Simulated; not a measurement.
The starting structures come from a database of crystals and need not be the phases stable at ambient conditions.

Crystal: Ba(MgSb)2 (P-3m1, not sure to be the ambient phase, 5 atoms a cell, 32.7 Å³ an atom); both levels run on this one cell.

Complex bands along the normal of (001) by the program (plane waves, PAW, no spin-orbit coupling). r2SCAN gives a gap of 1.21 eV and a slowest mid-gap decay of 0.119 1/Å.

Problem. What does PBE give on the same cell, and what does that do to the current through 2 nm?

Solution. Gap 0.88 eV, κ = 0.095 1/Å. The mid-gap transmission through 2 nm changes by exp(2 × 20 × (0.119 − 0.095)) = a factor of 2.6 against r2SCAN.

The program is an electronic-structure code.
